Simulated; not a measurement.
Structures of equal composition on the (0001) surface of 4H silicon carbide (Si plane on top): (√3x√3)R30° B adatom at H3; (√3x√3)R30° B adatom at T4. The slabs share one bottom face, and each structure is named by its start. These are constructed structures in small cells; real faces may alloy, dewet or reconstruct in larger ones, and not all known structures of the face are among them. Slabs of about 10 Å, Fermi-Dirac smearing of 0.025 eV. Bottom of the slabs: H caps. Relaxed from the named starts with such symmetry as they have, on meshes of like density; energies extrapolated to zero smearing; spin only where a row says so; no spin-orbit coupling, no U. Brackets mark spin-polarised runs, whose order is one that fits the cell. Where a second, spin-polarised start was run, the lower counts.

Computed with r2SCAN, at the PBE geometry (plane waves to 500 eV, PAW).

**Question.** Rank these by energy per 1x1 cell (lowest first), as r2SCAN, at the PBE geometry gives it.

**Answer.** (√3x√3)R30° B adatom at T4 (0.000 eV, gap 2.76 eV on the mesh), (√3x√3)R30° B adatom at H3 (0.610 eV, gap 1.41 eV on the mesh)
